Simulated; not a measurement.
Consider the surface energy of the Pd(111) slab, the mean of its two faces. Reaction: 16 Pd (fcc) → cell A.

A: a slab of Pd (fcc, Fm-3m) cut along (111), 16 atoms, hexagonal cell of 2.79 Å (6.7 Å²), symmetry P-3m1, 34.2 Å thick under 16 Å of vacuum, in-plane vectors held at the crystal's; planes from bottom to top: Pd × 16; all atoms within 0.5 Å of the crystal's sites, so no reconstruction; spin state with PBE: run without spin.

The program with PAW potentials; structures come from PBE relaxations, nuclei static, no net charge. The program runs with its PAW set soft_1. Other levels take these structures. The lattices are those relaxed with PBE, so at other levels the solids can be strained, which adds to the spread. No level here includes a dispersion term: those computed with PBE (D3(BJ)) and r2SCAN (D4) are taken off, and the other levels were run without one.

Measured surface energy, not of this face alone: 2.00 J/m² (liquid surface tension extrapolated to 0 K by a phenomenological method; average over faces; as tabulated in Patra and co-workers, 2017, arXiv:1702.08515). It is no value for one ideal face, so it sets the scale and ranks no level.

Problem. What do the levels (PBE, LDA, PBEsol, RPBE, r2SCAN) give beside the measured value?

Solution. 
```json
[
 {"Level": "PBE", "computed (J/m²)": "1.33", "computed less measured": "-0.67"},
 {"Level": "LDA", "computed (J/m²)": "1.91", "computed less measured": "-0.09"},
 {"Level": "PBEsol", "computed (J/m²)": "1.70", "computed less measured": "-0.30"},
 {"Level": "RPBE", "computed (J/m²)": "1.09", "computed less measured": "-0.91"},
 {"Level": "r2SCAN", "computed (J/m²)": "1.54", "computed less measured": "-0.46"}
]
```

The levels span 0.82 J/m², from RPBE (1.09) to LDA (1.91).
